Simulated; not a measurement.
# NaI: band gap against strain

NaI (rock salt, Fm-3m, 34.775 Å³/atom at rest) under an equal strain ε in the (111) plane with the normal axis free, as in a coherent film. PBE in a plane-wave DFT program (PAW, default set), 420 eV, 9×9×9 Γ-centred mesh, Fermi-Dirac smearing 0.05 eV; ions are relaxed within the symmetry of each cell. Gaps are the smallest over the k-mesh and a band path, without spin-orbit coupling; in all rows the valence edge lies at Γ and the conduction edge at Γ.

Here s stands for strain and Eg for gap.

| strain (%) | gap (eV) |
|---|---|
| -2.50 | ? |
| -1.25 | 3.576 |
| -0.83 | 3.577 |
| -0.42 | 3.577 |
| 0.00 | 3.578 |

Taking a straight line for Eg over the 4 complete rows: Means: s -0.62500, Eg 3.5770. About the means, the sum of products is 0.0012500 and the sum of squares of s is 0.86530; the slope is their ratio. Least squares gives Eg = 3.5779 + 0.00144·s. Residuals (row less fit): -0.0001, 0.0003, -0.0003, 0.0001; standard error 0.0003 (degrees of freedom: 2). Over these rows the gap moves by 0.14 ± 0.03 eV per unit strain.

Predict the withheld Eg at s = -2.50 from the fit, and compare with the calculation.

Eg = 3.5779 + 0.00144 × (-2.50) = 3.5743 eV. The calculation gives 3.566 eV, 0.0083 eV below the prediction (69.2 % of the range of Eg in the table). The row lies outside the fitted rows, so this is an extrapolation. The fitted rows scatter only by rounding.

One order more, fitted to all 7 runs of the series, follows each within 0.001, so the miss is the next term of a smooth law. Spin-orbit coupling is left out, which can shift this property for NaI. Rows are the converged runs of the series near zero and its far end; series whose fitted rows scatter by over a few per cent of the range, as at a crossing or softening among them, aren't shown in this form. Most that stay on the fit to the last digits aren't either.
